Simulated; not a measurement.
```
CELL_PARAMETERS angstrom
      3.69678     0.00000     0.00000
      1.84839     3.20151     0.00000
      0.00000     0.00000     4.96208
ATOMIC_POSITIONS crystal
  Pt 0.00000 0.00000 0.00000
  Se 0.33333 0.33333 0.26662
  Se 0.66667 0.66667 0.73338
```

No spin polarisation.

The values are results of plane-wave PAW DFT at the PBE-D3(BJ) level (unnamed code 420 eV), no SOC, not measurements. Settings: 18×18×12 k-points, 0.1 eV Fermi–Dirac smearing.

Question: What pressure (mean of the normal stresses, compression positive) does the calculation give?

Answer: 2.6 GPa.

Question: What is the computed space group?

Answer: P-3m1 (No. 164).

The cells carry an imposed strain or load. Whether these cells are dynamically stable was not tested. All final runs are without spin polarisation. The cell was made from PtSe$_{2}$ in the CdI2 type structure (space group P-3m1, No. 164; layered) by this change: biaxial strain −2.00 %, plane normal [001], relaxed out of plane.
